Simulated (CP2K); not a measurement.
CP2K run on AgGaS₂ (P1, 8 atoms in the cell): self-consistent single point.

Method: PBE, GPW, DZVP-MOLOPT-SR-GTH basis, GTH-PBE potentials (GTH_POTENTIALS) (CP2K).

The change in words: atoms moved at random. Reference geometry:
```
AgGaS2
1.0
    6.71103     0.00000     0.00000
    1.54635     6.53044     0.00000
   -4.12869    -3.26522     4.16295
Ga Ag S
2 2 4
Direct
  0.50000   0.50000   0.00000
  0.25000   0.75000   0.50000
  0.00000   0.00000   0.00000
  0.75000   0.25000   0.50000
  0.87500   0.83500   0.46000
  0.16500   0.62500   0.04000
  0.37500   0.41500   0.54000
  0.58500   0.12500   0.96000
```

Reference input (self-consistent single point, DFT PBE, GPW, DZVP-MOLOPT-SR-GTH basis, GTH-PBE potentials (GTH_POTENTIALS)): CUTOFF = 600 Ry; REL_CUTOFF = 40 Ry; SMEAR/METHOD = FERMI_DIRAC; ELECTRONIC_TEMPERATURE = 232.09 K; KPOINTS/SCHEME = MONKHORST-PACK 4 4 4; GAMMA_CENTERED = T; XC_FUNCTIONAL = PBE; Ga/BASIS_SET = DZVP-MOLOPT-SR-GTH-q13; Ga/POTENTIAL = GTH-PBE-q13; Ag/BASIS_SET = DZVP-MOLOPT-SR-GTH-q11; Ag/POTENTIAL = GTH-PBE-q11; S/BASIS_SET = DZVP-MOLOPT-SR-GTH-q6. This run's input differs from it in these lines:

```diff
@@ -69,10 +69,10 @@
     &COORD
-      Ga       4.12869000     3.26522050     0.00000000
-      Ga       0.77317700     3.26522025     2.08147350
-      Ag       0.00000000     0.00000000     0.00000000
-      Ag       3.35551300    -0.00000025     2.08147350
-      S        5.26415594     3.95091657     1.91495562
-      S        1.90864294     3.95091678     0.16651788
-      S        0.92887906     0.94691367     2.24799138
-      S        0.15570206    -2.31830703     3.99642912
+      Ga       4.13628131     3.29943348     0.02330418
+      Ga       0.77004668     3.28071046     2.04106794
+      Ag       0.02560843     0.03256078     0.01298839
+      Ag       3.34764846    -0.01942505     2.06894719
+      S        5.20951873     3.97152338     1.89531067
+      S        1.86750684     3.88358793     0.19939684
+      S        0.92730331     0.94030160     2.24444039
+      S        0.23084883    -2.32781536     4.00338957
     &END COORD
```

Output, abridged:

```
 SCF WAVEFUNCTION OPTIMIZATION

  Step     Update method      Time    Convergence         Total energy    Change
     1 NoMix/Diag. 0.30E+00      -     1.28427768      -264.3455450412 -2.64E+02
     2 Broy./Diag. 0.30E+00      -     0.09114932      -264.2910797869  5.45E-02
     3 Broy./Diag. 0.30E+00      -     0.08261576      -264.2481187164  4.30E-02
     4 Broy./Diag. 0.30E+00      -     0.01499017      -264.2590116995 -1.09E-02
     5 Broy./Diag. 0.30E+00      -     0.00271303      -264.2588623967  1.49E-04
     6 Broy./Diag. 0.30E+00      -     0.00142025      -264.2305223200  2.83E-02
   [... 3 lines left out ...]
    10 Broy./Diag. 0.30E+00      -     0.00001680      -264.2207557680 -2.58E-04
    11 Broy./Diag. 0.30E+00      -     0.00000954      -264.2205922496  1.64E-04
    12 Broy./Diag. 0.30E+00      -     0.00000153      -264.2205726882  1.96E-05
    13 Broy./Diag. 0.30E+00      -     0.00000087      -264.2205814459 -8.76E-06
  *** SCF run converged in    13 steps ***

  Overlap energy of the core charge distribution:               0.00000000296964
  Self energy of the core charge distribution:               -411.07261099881288
  Core Hamiltonian energy:                                    120.91708528151113
  Hartree energy:                                              67.00798211809160
  Exchange-correlation energy:                                -41.07303784966147
  Electronic entropic energy:                                  -0.00000000000144
  Fermi energy:                                                 0.13721677341823

  Total energy:                                              -264.22058144590346
  Total energy (extrapolated to T->0):                       -264.22058144590272

                     Mulliken Population Analysis

   [... lines left out ...]

 STRESS| Analytical stress tensor [bar]
 STRESS|                        x                   y                   z
 STRESS|      x       -9.98160196762E+03   6.82533953696E+03  -3.51792720862E+03
 STRESS|      y        6.82533953696E+03  -1.80201844785E+04  -2.42521947952E+03
 STRESS|      z       -3.51792720862E+03  -2.42521947952E+03  -3.07791826448E+03
 STRESS| 1/3 Trace                                            -1.03599015702E+04
```

The run converged in 13 iterations. Against the reference run the free energy rises by 15.3 meV/atom, the pressure goes from -1.23 to -1.04 GPa, the largest force goes from 0.052 to 1.085 eV/Å and the gap on the mesh goes from 0.852 to 0.825 eV.

The starting cell has typed, rounded lattice constants, without a prior relaxation at this level. Its lattice was rescaled by a random factor within 2.5 % of one. For this run, on top of that: atoms moved at random. Values carry the incompleteness of an atom-centred basis. Forces in this geometry exceed 1 eV/Å.

Cost on one core of a shared machine: roughly 50 s.
